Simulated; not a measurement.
Input and output of a self-consistent single point for VOs (P4mm, 2 atoms in the cell) (unnamed code).

Method of the run: LDA (PW92), default PAW files made with PBE (plane waves; the unnamed code).

```
VOs
1.0
    3.00149     0.00000     0.00000
    0.00000     3.00149     0.00000
    0.00000     0.00000     3.00149
V Os
1 1
Direct
  0.00000   0.00000   0.01666
  0.50000   0.50000   0.50000
```
Moments meant for the start (each program seeds them in its own way; μB, in the order of the atoms V Os): 2.0 0.0.

Reference input (self-consistent single point, DFT, LDA (PW92), plane waves, default PAW files made with PBE): basis.ecutwfc = 420 eV; kpoints.mp_grid.grid = 11 11 11; hamiltonian.xc = lda; hamiltonian.pseudopotentials = {kind: paw} (the program's default PAW files); magnetization.spin_polarized = true; scf.occupations.method = fermi_dirac; scf.occupations.width = 0.1 eV. This run's input differs from it in these lines:

Unnamed-code input:
```diff
@@ -12,3 +12,3 @@
   mp_grid:
-    grid: [11, 11, 11]
+    grid: [18, 18, 18]
 hamiltonian:
@@ -21,3 +21,3 @@
   occupations:
-    method: fermi_dirac
+    method: cold
     width: 0.1
```

Output, abridged:

```
SCF iter   1: F=—  HF=-13981.048668 eV  |F-HF|=—  |Δ(HF+E_count)|=         —  Δρ=1.40e-1 (↑1.40e-1 ↓6.11e-2)  dr2=2.60e0  dr2_m=2.20e0  M=0.169 μB ∫|m|=0.212 μB  β_m=0.30  ethr=3.10e-3  ⟨swp⟩=4.5  Hψ=83741  notcnv=0
Mixer restart at iter 1: flushing history
all-band conjugate gradients solve this SCF's bands
preconditioner: auto → none
   [... lines left out ...]
SCF iter  16: F=—  HF=-13979.342407 eV  |F-HF|=—  |Δ(HF+E_count)|=   2.59e-8  S|Δr|=    0.00e0  Δρ=2.86e-6 (↑2.48e-6 ↓2.86e-6)  dr2=1.67e-10  dr2_m=1.72e-9  M=-0.000 μB ∫|m|=0.000 μB  β_m=0.78  ethr=3.13e-12  ⟨swp⟩=3.4  Hψ=53626  notcnv=0
SCF iter  17: F=-13979.342407 eV  HF=-13979.342407 eV  |F-HF|=3.64e-12  |Δ(HF+E_count)|=   1.28e-9  S|Δr|=    0.00e0  Δρ=2.92e-7 (↑2.92e-7 ↓2.72e-7)  dr2=1.74e-11  dr2_m=1.50e-11  M=-0.000 μB ∫|m|=0.000 μB  ethr=1.00e-12  ⟨swp⟩=2.0  Hψ=42422  notcnv=0
SCF 1 converged in 17 iterations: F = -13979.342407 eV  dr2 = 1.74e-11
WARN: the starting moments were not kept: the SCF closed with an absolute magnetisation of 1.8e-5 μB, where they sum to 2 μB in size (1 site) …
   [... lines left out ...]
Absolute magnetization: 0.0000 μB (∫|ρ↑−ρ↓|, with the PAW one-centre terms)
Free energy (F): -13979.342407 eV
Fermi energy:    21.961737 eV
   [... lines left out ...]
  atom   2  Os     0.00000000     0.00000000     0.03450033
--- Stress (GPa, compression-positive) ---
      -10.195070       0.000000       0.000000
        0.000000     -10.195070       0.000000
        0.000000       0.000000     -10.075813
  P = ⅓ Tr σ = -10.1553 GPa (-101.553 kbar)
  The stress holds the Pulay correction. Without it, at fixed plane waves, as pw.x and ABINIT print it: P = -10.2217 GPa
```

The run converged in 17 iterations. Against the reference run the free energy goes up by 21.6 meV/atom, mostly because the smearing's entropy term (-TS) shrinks from -40.8 to -1.2 meV/atom; the energies extrapolated to zero smearing nearly agree (-13979.345 and -13979.342 eV per cell). The pressure goes from -9.75 to -10.16 GPa and the largest force goes from 0.093 to 0.035 eV/Å.

The starting cell comes from a database of computed structures (which also holds hypothetical and non-ambient phases and stackings), without a prior relaxation at this level. Its lattice was rescaled by up to half a per cent. One atom was moved a little off its site on purpose. The starting moments vanished: the run ended non-magnetic, which need not be the lowest state. The program warned that a starting moment was not kept. With a pressure of about -10 GPa the cell is away from its equilibrium volume at this level. The unnamed code's pressure includes its estimate of the finite-basis (Pulay) stress.

Cost on one core of a shared machine: roughly 2 min.
